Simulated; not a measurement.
A structure of fcc Cu (0 0 1) on polar orthorhombic HfO2 (0 0 1) (film strained to the substrate, started from cuts of the bulks and a machine-learned relaxation; slabs Hf12O24 and Cu24, which can lie off the formulas) off equilibrium:

```yaml
crystal:
  lattice:
    - [5.06908, 0.00000, 0.00459]
    - [0.00000, 5.29387, 0.01526]
    - [-2.08447, 1.40801, 26.74639]
  atoms:
    - { symbol: Hf, position: [0.23936, 0.55510, 0.04846] }
    - { symbol: Hf, position: [0.27047, 0.94589, 0.14378] }
    - { symbol: Hf, position: [0.80350, 0.44691, 0.14375] }
    - { symbol: Hf, position: [0.74839, 0.05705, 0.04953] }
    - { symbol: O, position: [0.01205, 0.72552, 0.18716] }
    - { symbol: O, position: [0.96427, 0.73942, 0.09031] }
    - { symbol: O, position: [0.06157, 0.23837, 0.08986] }
    - { symbol: O, position: [0.09865, 0.22582, 0.18697] }
    - { symbol: O, position: [0.57326, 0.37133, 0.07367] }
    - { symbol: O, position: [0.62556, 0.09993, 0.16304] }
    - { symbol: O, position: [0.46615, 0.60071, 0.16359] }
    - { symbol: O, position: [0.43575, 0.86902, 0.07341] }
    - { symbol: Hf, position: [0.30889, 0.48513, 0.23813] }
    - { symbol: Hf, position: [0.34667, 0.89099, 0.33170] }
    - { symbol: Hf, position: [0.88271, 0.39046, 0.33214] }
    - { symbol: Hf, position: [0.84441, 0.98511, 0.23817] }
    - { symbol: O, position: [0.09059, 0.66815, 0.37756] }
    - { symbol: O, position: [0.05077, 0.68064, 0.28229] }
    - { symbol: O, position: [0.13843, 0.18082, 0.28224] }
    - { symbol: O, position: [0.17876, 0.16713, 0.37740] }
    - { symbol: O, position: [0.66703, 0.32384, 0.25487] }
    - { symbol: O, position: [0.70765, 0.04002, 0.34743] }
    - { symbol: O, position: [0.53570, 0.54182, 0.34747] }
    - { symbol: O, position: [0.49986, 0.82415, 0.25485] }
    - { symbol: Hf, position: [0.37943, 0.43134, 0.42587] }
    - { symbol: Hf, position: [0.43371, 0.84541, 0.51937] }
    - { symbol: Hf, position: [0.95258, 0.35284, 0.52053] }
    - { symbol: Hf, position: [0.92632, 0.93387, 0.42603] }
    - { symbol: O, position: [0.22001, 0.76847, 0.57792] }
    - { symbol: O, position: [0.13579, 0.63839, 0.47361] }
    - { symbol: O, position: [0.20794, 0.13935, 0.47377] }
    - { symbol: O, position: [0.19545, 0.26755, 0.58063] }
    - { symbol: O, position: [0.73812, 0.27133, 0.43908] }
    - { symbol: O, position: [0.69566, 0.09427, 0.53729] }
    - { symbol: O, position: [0.70291, 0.59040, 0.54398] }
    - { symbol: O, position: [0.58439, 0.76590, 0.44244] }
    - { symbol: Cu, position: [0.74652, 0.46395, 0.69535] }
    - { symbol: Cu, position: [0.24385, 0.46098, 0.69871] }
    - { symbol: Cu, position: [0.74503, 0.95934, 0.69568] }
    - { symbol: Cu, position: [0.24339, 0.95535, 0.69921] }
    - { symbol: Cu, position: [0.47567, 0.72729, 0.63393] }
    - { symbol: Cu, position: [0.94918, 0.72379, 0.62448] }
    - { symbol: Cu, position: [0.48808, 0.23091, 0.62858] }
    - { symbol: Cu, position: [0.96554, 0.21824, 0.63393] }
    - { symbol: Cu, position: [0.79665, 0.42096, 0.83047] }
    - { symbol: Cu, position: [0.29798, 0.42057, 0.83050] }
    - { symbol: Cu, position: [0.79680, 0.92344, 0.83031] }
    - { symbol: Cu, position: [0.29786, 0.92350, 0.82994] }
    - { symbol: Cu, position: [0.52256, 0.69057, 0.76388] }
    - { symbol: Cu, position: [0.01909, 0.69067, 0.76459] }
    - { symbol: Cu, position: [0.52192, 0.19251, 0.76347] }
    - { symbol: Cu, position: [0.01873, 0.19240, 0.76363] }
    - { symbol: Cu, position: [0.85573, 0.37653, 0.96553] }
    - { symbol: Cu, position: [0.35254, 0.37970, 0.96105] }
    - { symbol: Cu, position: [0.85534, 0.87242, 0.96332] }
    - { symbol: Cu, position: [0.35238, 0.88029, 0.96434] }
    - { symbol: Cu, position: [0.57561, 0.65244, 0.89669] }
    - { symbol: Cu, position: [0.07490, 0.65164, 0.89642] }
    - { symbol: Cu, position: [0.57706, 0.14854, 0.89736] }
    - { symbol: Cu, position: [0.07412, 0.14991, 0.89672] }
```

The numbers are results of PBE (plane waves to 420 eV, PAW), not measurements. No spin–orbit coupling; the runs are not spin-polarised. Its k-point mesh 5×5×1, Fermi–Dirac width 0.05 eV.

What forces act on the atoms (eV/Å, in the order given), and what is the pressure?


| atom | Fx | Fy | Fz |
|---|---|---|---|
| Hf1 | -0.249 | -0.153 | 0.999 |
| Hf2 | -0.108 | 0.109 | -0.454 |
| Hf3 | 0.073 | 0.068 | -0.439 |
| Hf4 | 0.075 | -0.166 | 0.858 |
| O5 | -0.165 | 0.119 | 0.349 |
| O6 | 0.031 | 0.070 | -0.356 |
| O7 | -0.081 | 0.132 | -0.275 |
| O8 | 0.167 | 0.120 | 0.353 |
| O9 | -0.014 | -0.067 | -0.143 |
| O10 | 0.118 | 0.031 | 0.255 |
| O11 | -0.160 | 0.049 | 0.242 |
| O12 | -0.061 | -0.085 | -0.241 |
| Hf13 | -0.019 | 0.015 | -0.810 |
| Hf14 | 0.019 | -0.015 | -0.629 |
| Hf15 | -0.021 | 0.021 | -0.577 |
| Hf16 | 0.006 | 0.015 | -0.823 |
| O17 | -0.159 | 0.064 | 0.218 |
| O18 | -0.196 | -0.088 | 0.455 |
| O19 | 0.174 | -0.076 | 0.436 |
| O20 | 0.172 | 0.053 | 0.220 |
| O21 | 0.139 | 0.009 | 0.411 |
| O22 | 0.107 | -0.002 | 0.237 |
| O23 | -0.152 | 0.029 | 0.232 |
| O24 | -0.166 | 0.005 | 0.404 |
| Hf25 | -0.001 | 0.040 | -0.396 |
| Hf26 | -0.338 | -0.131 | 0.359 |
| Hf27 | 0.223 | 0.010 | 0.276 |
| Hf28 | -0.007 | 0.049 | -0.302 |
| O29 | 0.108 | 0.101 | -0.059 |
| O30 | -0.107 | -0.083 | 0.055 |
| O31 | 0.106 | -0.089 | 0.047 |
| O32 | -0.147 | 0.040 | -0.007 |
| O33 | 0.078 | 0.041 | 0.062 |
| O34 | 0.273 | 0.046 | 0.061 |
| O35 | -0.162 | 0.071 | 0.072 |
| O36 | -0.093 | 0.016 | 0.042 |
| Cu37 | 0.001 | -0.028 | 0.233 |
| Cu38 | 0.029 | -0.019 | -0.140 |
| Cu39 | -0.010 | -0.061 | 0.234 |
| Cu40 | 0.045 | 0.010 | -0.167 |
| Cu41 | -0.326 | -0.001 | -0.236 |
| Cu42 | 0.282 | -0.006 | -0.133 |
| Cu43 | -0.277 | -0.039 | -0.044 |
| Cu44 | 0.342 | 0.012 | -0.217 |
| Cu45 | 0.015 | -0.003 | 0.053 |
| Cu46 | 0.009 | -0.021 | 0.043 |
| Cu47 | 0.018 | -0.047 | 0.023 |
| Cu48 | 0.000 | -0.015 | 0.071 |
| Cu49 | -0.020 | 0.001 | 0.006 |
| Cu50 | 0.039 | -0.016 | -0.032 |
| Cu51 | 0.004 | -0.026 | -0.007 |
| Cu52 | 0.015 | -0.019 | 0.011 |
| Cu53 | 0.127 | 0.050 | -0.152 |
| Cu54 | 0.048 | -0.066 | -0.118 |
| Cu55 | 0.071 | -0.065 | -0.127 |
| Cu56 | 0.097 | 0.051 | -0.168 |
| Cu57 | 0.011 | -0.051 | -0.037 |
| Cu58 | 0.001 | -0.006 | -0.071 |
| Cu59 | -0.008 | 0.020 | -0.084 |
| Cu60 | 0.025 | -0.026 | -0.068 |

Pressure: 1.35 GPa.
